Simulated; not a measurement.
# Response to strain in Bi2Se3

Base system: Bi$_{2}$Se$_{3}$ in the Bi2Te3 type structure (space group R-3m, No. 166; a = 4.1448 Å, c = 29.2682 Å (hexagonal axes)). Axes: x lies along a and z along c of the hexagonal cell.

Strains are applied to the cell and any free atomic positions relax; under biaxial strain the out-of-plane vector relaxes too.

Method: plane-wave PAW DFT at the r2SCAN+rVV10 level (unnamed code 500 eV), no spin-orbit coupling, earlier PAW set.

| change | band gap | width of the top valence band | hole mass | electron mass | shortest interatomic distance |
|---|---|---|---|---|---|
| base | 0.60 eV | 1.22 eV | 0.39 mₑ along c, 0.24 mₑ across (at Γ) | 0.46 mₑ along c, 0.11 mₑ across (at Γ) | 2.853 Å |
| biaxial strain −1.95 %, plane normal [001], relaxed out of plane | 0.74 eV | 1.37 eV | 0.31 mₑ out of plane, 0.28 mₑ in plane (at Γ) | 0.44 mₑ out of plane, 0.11 mₑ in plane (at Γ) | 2.836 Å |
| isotropic strain +1.55 % | 0.68 eV | 0.95 eV | 0.67 mₑ along c, 0.45 mₑ across (at Γ) | 0.79 mₑ along c, 0.11 mₑ across (at Γ) | 2.870 Å |
| uniaxial strain ε_yy = +0.66 % | 0.60 eV | – | 0.25 mₑ along x, 0.26 mₑ along y, 0.42 mₑ along z (at Γ) | 0.11 mₑ along x, 0.11 mₑ along y, 0.49 mₑ along z (at Γ) | 2.854 Å |
| uniaxial strain ε_zz = −1.00 % | 0.54 eV | 1.26 eV | – | – | 2.851 Å |

Spin-orbit coupling, missing from these runs, inverts the band edges at Γ in real Bi2Se3, a topological insulator. The gaps and masses here, and their trends with strain, are those of the uninverted scalar bands and needn't hold for the real material. Masses are band curvatures over ±0.01 Å⁻¹ around the edge. Whether these cells are dynamically stable was not tested.
